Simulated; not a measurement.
rock salt YN, (110) cell, on its own PBE lattice.

```yaml
crystal:
  lattice:
    - [3.46918, 0.00000, 0.00000]
    - [0.00000, 4.90586, 0.00000]
    - [0.00000, 0.00000, 3.46918]
  atoms:
    - { symbol: Y, position: [0.00000, 0.00000, 0.00000] }
    - { symbol: N, position: [0.00000, 0.50000, 0.00000] }
    - { symbol: Y, position: [0.50000, 0.50000, 0.50000] }
    - { symbol: N, position: [0.50000, 0.00000, 0.50000] }
```

Levels used, each named beside its values: PBE (plane waves to 420 eV, PAW); r2SCAN (plane waves to 500 eV, PAW); HSE06 (plane waves to 420 eV, PAW). Geometries and values that name no level are of the first. Spin–orbit coupling is left out; PBE gaps are too small against experiment. Its k-point mesh 9×6×9, Fermi–Dirac width 0.01 eV. HSE06 ran on meshes of its own (6×4×6); its edges and gaps are taken over the mesh and over extra points off it, mostly where PBE has its edges.

All levels ran on one geometry.

```csv
level,mesh,gap (eV),valence edge over the mean potential (eV),conduction edge (eV)
PBE,9×6×9,0.21,7.12,7.33
r2SCAN,9×6×9,0.59,6.99,7.59
HSE06,6×4×6,…,…,…
```

Question: Some entries are withheld; supply them.

Answer: 
- HSE06, gap (eV): 1.11
- HSE06, valence edge over the mean potential (eV): 6.51
- HSE06, conduction edge (eV): 7.62
